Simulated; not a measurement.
The starting structures come from a database of crystals and need not be the phases stable at ambient conditions.

Here is the system:

```yaml
crystal:
  lattice:
    - [5.22010, 0.00000, 0.00000]
    - [-2.61005, 4.52074, 0.00000]
    - [2.61005, 1.50691, 4.26219]
  atoms:
    - { symbol: Rb, position: [0.00000, 0.00000, 0.00000] }
    - { symbol: I, position: [0.00000, 0.50000, 0.50000] }
```

The cell is taken as given.

Transport runs along the normal of the first two printed cell vectors, the (111) plane of the conventional cell.

The gap is the functional's own, uncorrected, and κ follows it; spin-orbit coupling is left out. Mid-gap means the computed energy nearest the middle.

Question: Predict the band gap and the smallest decay constant κ at mid-gap from r2SCAN.

Answer: Gap 4.47 eV on a 8×8×8 mesh; κ = 0.340 1/Å, at the zone centre.
